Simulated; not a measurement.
# VO2: pressure 22.5 GPa

The reference is VO2 in the rutile structure (space group P4_2/mnm, No. 136; a = 4.537 Å, c = 2.803 Å; ferromagnetic).

Now apply this change: a hydrostatic pressure of 22.5 GPa.

All numbers come from PBEsol (PAW; 420 eV plane waves; scalar-relativistic without spin-orbit coupling), earlier PAW set. k-mesh 10×10×17 (Γ-centred); smearing 0.05 eV (Fermi–Dirac).

| quantity | base | changed | shift |
|---|---|---|---|
| volume per atom | 9.62 Å³ | 8.91 Å³ | -0.71 Å³ |
| density | 4.77 g/cm³ | 5.15 g/cm³ | +0.38 g/cm³ |
| lattice parameter a | 453.7 pm | 442.8 pm | -10.9 pm |
| c/a ratio | 0.618 | 0.616 | -0.002 |
| shortest interatomic distance | 190.5 pm | 185.4 pm | -5.1 pm |
| enthalpy H = E + PV relative to the base's energy | – | +1.30 eV/atom | – |
| band gap | zero | zero | – |
| magnetic state | ferromagnetic | ferromagnetic | – |
| largest site moment | 0.79 μB | 0.67 μB | -0.12 μB |

The magnetic state is the one reached from the starting moments; the real material's order can differ, and small cells can't hold many antiferromagnetic ones. Load acts through the strain it causes; cell and atoms are relaxed under it. Stability against distortions was not tested. Competing high-pressure phases were not computed. No Hubbard U is applied, and correlation can decide whether such a compound is a metal. The base started in Pnnm and relaxed to P4_2/mnm at this level.
